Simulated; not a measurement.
Take SnSe2 in the rutile structure (space group P4_2/mnm, No. 136; a = 6.4151 Å, c = 3.9945 Å) as the base, a hypothetical form (real SnSe2 is layered). Axes: x, y, z lie along a, b, c of the conventional cell.

Modification: uniaxial strain ε_yy = +0.48 %, all other strain components held at zero, atoms relaxed at fixed cell. The strain lowers the symmetry to Pnnm, and the Se atoms then move far from their rutile sites, from (0.305, 0.305, 0) to (0.246, 0.369, 0), into a distorted, CaCl2-type structure of lower energy. The pressures below stem mainly from this collapse in the held cell, not from the small strain itself.

Levels (PAW): PBEsol (420 eV, spin-orbit coupling left out); r2SCAN (500 eV, no SOC); PBEsol+SOC (420 eV, spin-orbit coupling included).

One geometry, relaxed with PBEsol, under each level:

```
level       band gap  pressure
----------  --------  --------
PBEsol          zero  -2.6 GPa
r2SCAN           [?]       [?]
PBEsol+SOC       [?]  -2.5 GPa
```

**Question.** Give the withheld r2SCAN and PBEsol+SOC results.

**Answer.** 
- r2SCAN, band gap: zero
- r2SCAN, pressure: -2.0 GPa
- PBEsol+SOC, band gap: under 0.05 eV

The other levels were not relaxed again; they use the same geometry. Differences between runs with and without spin-orbit coupling are approximate. For a metal this mesh is rough: anisotropic stresses are uncertain by several tenths of a GPa, and small strain energies follow. Relaxations can't break the symmetry they start with, so the rutile base kept its sites although it is unstable to this distortion. Whether a small gap is open or closed can change with the level of theory and with the k-points sampled, so zero and under 0.05 eV can't be told apart here, and no opening of the gap by spin-orbit coupling is shown.
